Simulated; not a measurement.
**tetragonal PbTiO3 (0 0 1) on silicon (0 0 1) (film strained to the substrate, faces as cut)**

A periodic stack without vacuum, tetragonal PbTiO3 (0 0 1) on silicon (0 0 1) (film strained to the substrate, faces as cut): substrate slab Si12, film Pb3Ti3O9, surface cells [[1, 0], [1, 1]] and [[0, 1], [-1, 0]], film strained by +0.8 and +0.8 % from its own PBE cell (PBE makes PbTiO3 too long along c and too narrow in the plane, so that the real film would be compressed here, not stretched), faces Si/Si and O/Ti as cut (like faces can put a slab off its formula).

The start was prepared with a machine-learned potential, and the result is one local minimum, with the in-plane cell held and forces under 0.04 eV/Å; the film can end far from its bulk form. The offsets take the film's band edges from bulk PbTiO3 strained to silicon, which PBE stretches to c = 4.71 Å at a = 3.87 Å. The potential changes across the substrate layer by more than the offsets themselves, so they hold for its middle alone and for neither interface.

Methods: PBE (plane waves to 420 eV, PAW); HSE06 (plane waves to 420 eV, PAW). Geometries and values that name no level are of the first. No spin–orbit coupling. Its k-point mesh 6×6×1, Fermi–Dirac width 0.05 eV. HSE06 ran on meshes of its own (6×6×6, 4×4×3); its edges and gaps are taken over the mesh and over extra points off it, mostly where PBE has its edges.

```
Property                                                                                                                                                        Value
-----------------------------------------------------------------------------------------------------------------------------  --------------------------------------
interface area                                                                                                                                                15.0 Å²
period                                                                                                                                                        31.48 Å
gaps between the outermost planes at the two interfaces                                                                                              -0.09 and 0.64 Å
Si–Ti contacts across the interfaces within 1.22 times the sum of covalent radii                                                                       6, mean 2.84 Å
O–Si contacts across the interfaces within 1.22 times the sum of covalent radii                                                                        2, mean 1.67 Å
two interfaces                                                                                                                 unlike, so that offsets are their mean
Fermi level over the substrate's valence edge (PBE)                                                                                                          +0.24 eV
valence offset, film less substrate (PBE, at the middle of a substrate layer that carries a field)                                                           -0.48 eV
conduction offset (PBE, at the middle of a substrate layer that carries a field)                                                                             +0.87 eV
valence offset, film less substrate (HSE06 edges on the PBE line-up, at the middle of a substrate layer that carries a field)                                -0.80 eV
conduction offset (HSE06 edges on the PBE line-up, at the middle of a substrate layer that carries a field)                                                  +1.26 eV
spin-polarised check at this geometry                                                                                                  keeps a moment, energy 0.00 eV
slope of the mean potential energy in the substrate                                                                                                   +10.2 MV/cm × e
levels of the stack inside the substrate's PBE gap at the listed points (of the film's bands or of the interfaces)                                                  3
```

```xyz
27
Lattice="3.8678 0.0013 0.0317 0.0003 3.8637 -0.1815 -0.3884 -2.4812 31.6313" Properties=species:S:1:pos:R:3 pbc="T T T"
Si    -0.0724    -0.8733     1.9814
Si     1.8735    -0.9518     0.4806
Si     1.8414     1.1983     4.6338
Si    -0.0818     1.1248     3.2660
Si    -0.1134    -0.5987     7.4398
Si     1.8315    -0.6679     6.0913
Si     1.7974     1.4639    10.0951
Si    -0.1250     1.3986     8.7158
Si    -0.1611    -0.2950    12.9019
Si     1.7844    -0.4029    11.5480
Si     1.7264     1.4257    15.5903
Si    -0.1879     1.7052    14.1363
Pb    -0.2973    -0.6436    17.9490
Ti     3.5075     1.8196    21.3708
O      3.5296     1.7430    19.6543
O      1.7732    -0.2313    15.5821
O      1.6757     1.7743    17.2255
Pb     1.5524    -0.0182    23.5172
Ti     3.4574     2.0633    26.2452
O      3.4719     1.9792    24.5349
O      3.4979    -0.0878    22.0236
O      1.5650     1.8463    21.9320
Pb     1.5065     0.2329    28.4015
Ti     3.4215     2.3270    31.2168
O      3.4325     2.2410    29.5151
O      3.4527     0.1626    26.9078
O      1.5191     2.0957    26.8003
```
